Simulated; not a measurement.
C (diamond structure), cut as [111] wire, round, 0.67 nm across, 3 periods a cell, H-ended

Cell contents C114H90 (204 atoms). The cell is periodic, with vacuum round the object.

The numbers are results of PBE, support functions at accuracy medium on the grid of 420 eV (PAW), not measurements.

Basis: localised support functions (accuracy medium) on a full density matrix. k-points: zone centre alone; occupations: fixed; spin polarisation not allowed. Scalar-relativistic, no spin-orbit coupling.

 The period along the axis is held at the bulk value.

- electronic character: not metallic
- gap at the zone centre of the supercell (an upper bound where the edges lie off it): 3.53 eV
- depth of the highest filled level under the vacuum level: 4.52 eV
- depth of the lowest empty level under the vacuum level: 1.00 eV (so near the vacuum level it may be a loosely bound state that hangs on the width of the vacuum)
- weight of the highest filled level on the ending and the atoms that carry it: 0.38
- weight of the lowest empty level on the ending and the atoms that carry it: 0.97
- change of bonding against the cut: none
- number of neighbours within 1.821 Å (ending not counted): 2 for 18 atoms, 3 for 54 atoms, 4 for 42 atoms
- mean C-C distance (least to greatest): 1.540 Å (1.517 to 1.565)
- cost of relaxation and final run: around 0.9 core-hours (rough)
